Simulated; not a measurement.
WTe2 monolayer (WTe2 trigonal-prismatic (1H), a metastable form), on its own PBE lattice.

```
CELL_PARAMETERS angstrom
      3.51016     0.00000     0.00000
     -1.75508     3.03989     0.00000
      0.00000     0.00000    21.62000
ATOMIC_POSITIONS crystal
  Te 0.66667 0.33333 0.41562
  W  0.33333 0.66667 0.50000
  Te 0.66667 0.33333 0.58438
```

Methods: PBE+D3(BJ) (plane waves to 420 eV, PAW); PBE+D3(BJ) with spin-orbit coupling (plane waves to 420 eV, PAW). Geometries and values that name no level are of the first. Values not marked SOC have no spin–orbit coupling; the geometry lies near a switch of the D3 term's coordination numbers. Its k-point mesh 12×12×1, Fermi–Dirac width 0.01 eV.

All levels ran on one geometry.

| level | mesh | gap (eV) |
|---|---|---|
| PBE | 12×12×1 | 1.20 |
| PBE+SOC | 12×12×1 | 0.88 |

Problem. How far does spin–orbit coupling split the edges at K?

Solution. The top two valence levels by 477 meV, the lowest two conduction levels by 65 meV (PBE+SOC).
